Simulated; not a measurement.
zinc blende HgTe, (001) cell, strained to InSb -2.0% (held in plane at the lattice of InSb strained by -2 %): strain -2.14 and -2.14 % in plane, +2.79 % along the normal after relaxing.

```yaml
crystal:
  lattice:
    - [4.60254, 0.00000, 0.00000]
    - [0.00000, 4.60254, 0.00000]
    - [0.00000, 0.00000, 6.83678]
  atoms:
    - { symbol: Hg, position: [0.00000, 0.00000, 0.00000] }
    - { symbol: Te, position: [0.50000, 0.00000, 0.25000] }
    - { symbol: Hg, position: [0.50000, 0.50000, 0.50000] }
    - { symbol: Te, position: [0.00000, 0.50000, 0.75000] }
```

Methods: PBE (plane waves to 420 eV, PAW); r2SCAN (plane waves to 500 eV, PAW); PBE with spin-orbit coupling (plane waves to 420 eV, PAW); HSE06 (plane waves to 420 eV, PAW); HSE06 with spin-orbit coupling (plane waves to 420 eV, PAW). Geometries and values that name no level are of the first. Values not marked SOC have no spin–orbit coupling. Its k-point mesh 7×7×5, Fermi–Dirac width 0.01 eV. HSE06 ran on meshes of its own (4×4×3); its edges and gaps are taken over the mesh and over extra points off it, mostly where PBE has its edges.

All levels ran on one geometry.

```tsv
level	mesh	gap (eV)	valence edge over the mean potential (eV)	conduction edge (eV)
PBE	7×7×5	under 0.05	–	–
r2SCAN	7×7×5	under 0.05	–	–
HSE06	4×4×3	under 0.05	–	–
PBE+SOC	7×7×5	under 0.05	–	–
HSE06+SOC	4×4×3	under 0.05	–	–
```
